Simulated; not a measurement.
A structure of HfS2 on ZrS2 (ZrS2 octahedral (1T); HfS2 octahedral (1T); the planes next to the gap being S below and S above; layers strained to one cell) off equilibrium:

```
CELL_PARAMETERS angstrom
      3.64892     0.00000     0.00000
     -1.82446     3.16006     0.00000
      0.00000     0.00000    26.90000
ATOMIC_POSITIONS crystal
  S  0.66667 0.33333 0.33457
  Zr 0.00000 0.00000 0.38848
  S  0.33333 0.66667 0.44238
  S  0.00000 0.00000 0.55762
  Hf 0.66667 0.33333 0.61152
  S  0.33333 0.66667 0.66543
```

Computed with PBE (plane waves to 420 eV, PAW). Spin–orbit coupling is left out, and so is any dispersion term, so the van der Waals attraction between the layers is missing from the forces. Its k-point mesh 9×9×1, Fermi–Dirac width 0.01 eV. A dipole correction is on.

Task: What forces act on the atoms (eV/Å, in the order given)?

Result: 
```tsv
atom	Fx	Fy	Fz
S1	0.000	0.000	-0.171
Zr2	0.000	0.000	-0.028
S3	0.000	0.000	0.085
S4	0.000	0.000	0.113
Hf5	0.000	0.000	0.027
S6	0.000	0.000	-0.026
```
